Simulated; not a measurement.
Consider Al vacancy in TiAl (P4/mmm), neutral cell. Computed with PBE, PAW (plane waves to 420 eV).

Cell of 36 host sites held at the relaxed PBE lattice; a 2×2×2 k-point mesh shifted by half a step; Fermi-Dirac width 0.10 eV, spin-restricted; finite-size errors left in. No zero-point or tunnelling terms. Forms of the defect that were not tried may lie lower.

Barriers: single points on a 4×4×4 k-point mesh shifted by half a step at the bands' geometries (they differ from the bands' own by up to 0.16 eV, and are uncertain by about as much).

The step: a nearby Al atom hops onto the vacant site; the atom moves 2.87 Å along (0.00, -1.02, 0.00) of the unit cell; the moving atom starts with neighbours Al at 2.78, 2 Al at 2.82; 8 Ti at 2.87 Å and ends with Al at 2.78, 2 Al at 2.82; 8 Ti at 2.87 Å.

**Question.** Estimate the migration barrier of this step that PBE, PAW returns for this input.

**Answer.** 1.14 eV, the same both ways. At the saddle the moving atom has neighbours 2 Al at 3.08, 2 Al at 3.09; 4 Ti at 2.68 Å. The saddle point's order was not checked, and it lies on a symmetry element of the cell, where a band can be held.
